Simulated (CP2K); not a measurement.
CP2K run on ZnS (P6_3mc, 8 atoms in the cell): self-consistent single point.

Method of the run: PBE, GPW, DZVP-MOLOPT-SR-GTH basis, GTH-PBE potentials (GTH_POTENTIALS) (CP2K).

```
ZnS
1.0
    3.88475     0.00000     0.00000
   -1.94237     3.36429     0.00000
    0.00000     0.00000    12.70041
Zn S
4 4
Cartesian
  1.94238   1.12143   9.52442
  0.00000   2.24286   3.17421
  0.00000   0.00000   6.35020
  0.00000   0.00000   0.00000
  1.94238   1.12143  11.90955
  0.00000   2.24286   5.55935
  0.00000   0.00000   8.72950
  0.00000   0.00000   2.37929
```

Reference input (self-consistent single point, DFT PBE, GPW, DZVP-MOLOPT-SR-GTH basis, GTH-PBE potentials (GTH_POTENTIALS)): CUTOFF = 600 Ry; REL_CUTOFF = 40 Ry; KPOINTS/SCHEME = MONKHORST-PACK 5 5 2; GAMMA_CENTERED = T; XC_FUNCTIONAL = PBE; Zn/BASIS_SET = DZVP-MOLOPT-SR-GTH; Zn/POTENTIAL = GTH-PBE-q12; S/BASIS_SET = DZVP-MOLOPT-SR-GTH; S/POTENTIAL = GTH-PBE-q6; METHOD = GPW; EPS_DEFAULT = 1e-10; NGRIDS = 5. This run's input differs from it in these lines:

```diff
@@ -16,3 +16,3 @@
     &MGRID
-      CUTOFF 600
+      CUTOFF 690
       REL_CUTOFF 40
```

The program printed (abridged):

```
 SCF WAVEFUNCTION OPTIMIZATION

  Step     Update method      Time    Convergence         Total energy    Change
     1 NoMix/Diag. 0.30E+00      -     1.62590472      -283.4135621973 -2.83E+02
     2 Broy./Diag. 0.30E+00      -     0.04584568      -282.7618239644  6.52E-01
     3 Broy./Diag. 0.30E+00      -     0.06974773      -282.8759330086 -1.14E-01
     4 Broy./Diag. 0.30E+00      -     0.01302466      -283.1383985170 -2.62E-01
     5 Broy./Diag. 0.30E+00      -     0.00207168      -283.2910131866 -1.53E-01
     6 Broy./Diag. 0.30E+00      -     0.00233939      -283.2395037597  5.15E-02
   [... 6 lines left out ...]
    13 Broy./Diag. 0.30E+00      -     0.00000198      -283.1943448247 -1.23E-05
    14 Broy./Diag. 0.30E+00      -     0.00000199      -283.1943454251 -6.00E-07
    15 Broy./Diag. 0.30E+00      -     0.00000130      -283.1943455312 -1.06E-07
    16 Broy./Diag. 0.30E+00      -     0.00000027      -283.1943453610  1.70E-07
  *** SCF run converged in    16 steps ***

  Overlap energy of the core charge distribution:               0.00000000256172
  Self energy of the core charge distribution:               -415.31939091414665
  Core Hamiltonian energy:                                    123.45041704220681
  Hartree energy:                                              53.77821359665666
  Exchange-correlation energy:                                -45.10358508823414

  Total energy:                                              -283.19434536095559

                     Mulliken Population Analysis

 #  Atom  Element  Kind  Atomic population                           Net charge
       1     Zn       1         12.069736                             -0.069736
       2     Zn       1         12.069736                             -0.069736
   [... lines left out ...]

 STRESS| Analytical stress tensor [bar]
 STRESS|                        x                   y                   z
 STRESS|      x       -1.57734151384E+04  -3.51180632907E+00   5.92068910374E-08
 STRESS|      y       -3.51180632907E+00  -1.57809471174E+04   6.73239358952E-04
 STRESS|      z        5.92068910374E-08   6.73239358952E-04  -1.64942380432E+04
 STRESS| 1/3 Trace                                            -1.60162000996E+04
```

The run converged in 16 iterations. Against the reference run the free energy stays essentially unchanged (within 1 meV/atom), the pressure stays at -1.60 GPa, the largest force goes from 0.012 to 0.017 eV/Å and the gap on the mesh stays at 1.904 eV. The change in the force is noise of the real-space grid: in neither run do the forces along z sum to zero, as they should, and the sum changes sign between the two.

The starting cell comes from a database of computed structures (which also holds hypothetical and non-ambient phases and stackings), without a prior relaxation at this level. Its lattice was rescaled by a random factor within 2.5 % of one. Values carry the incompleteness of an atom-centred basis. The Mulliken charges depend strongly on that basis: the slightly negative charge on Zn is an artefact of how the overlap is shared out, since Zn is the cation in ZnS.

Cost on one core of a shared machine: roughly 2 min.
